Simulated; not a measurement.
Here is the system:

End structure of Mn on a Co site (middle of the slab) in a 3x3 cell of the 1x1 (0001) surface of hcp Co, ferromagnetic host with the Mn moment antiparallel to it:

```xyz
36
Lattice="7.4788 0.0000 0.0000 -3.7394 6.4768 0.0000 0.0000 0.0000 25.5000" Properties=species:S:1:pos:R:3 pbc="T T T"
Co     1.2465     0.7196     9.7630
Co     0.0000     2.8786     9.7630
Co    -1.2465     5.0375     9.7630
Co     3.7394     0.7196     9.7630
Co     2.4929     2.8786     9.7630
Co     1.2465     5.0375     9.7630
Co     6.2323     0.7196     9.7630
Co     4.9858     2.8786     9.7630
Co     3.7394     5.0375     9.7630
Mn     0.0000     1.4393    11.7563
Co    -1.2475     3.6070    11.7175
Co    -2.4858     5.7519    11.7175
Co     2.5011     1.4358    11.7175
Co     1.2475     3.6070    11.7175
Co     0.0000     5.7571    11.7167
Co     4.9777     1.4358    11.7175
Co     3.7394     3.5982    11.7132
Co     2.4858     5.7519    11.7175
Co     1.2568     0.7137    13.7811
Co     0.0000     2.8905    13.7811
Co    -1.2468     5.0373    13.7849
Co     3.7394     0.7200    13.7849
Co     2.4922     2.8782    13.7807
Co     1.2468     5.0373    13.7849
Co     6.2219     0.7137    13.7811
Co     4.9865     2.8782    13.7807
Co     3.7394     5.0383    13.7807
Co     0.0000     1.4393    15.7351
Co    -1.2469     3.5965    15.7352
Co    -2.4946     5.7576    15.7352
Co     2.4917     1.4405    15.7352
Co     1.2469     3.5965    15.7352
Co     0.0000     5.7571    15.7394
Co     4.9871     1.4405    15.7352
Co     3.7394     3.5982    15.7324
Co     2.4946     5.7576    15.7352
```

Set-up: 36 atoms, 6.0 Å thick at the start (thin: gaps and levels are the slab's own); mesh 5x5x1; 0.1 eV smearing; dipole correction on; 9 atoms held, the rest relaxed; start symmetry kept, larger cells not searched; spin-polarised, no spin-orbit, no U.

Q: Predict the work function of the top face from PBE.

A: 4.97 eV

Q: Give the change of the work function against the clean slab at the level PBE.

A: About 0.01 eV, next to none

Q: Estimate the formation energy of the substitution that PBE returns, counted from the clean slab, with hcp Co (ferromagnetic) and fcc-type Mn (layered antiferromagnet) as the reservoirs.

A: 0.53 eV
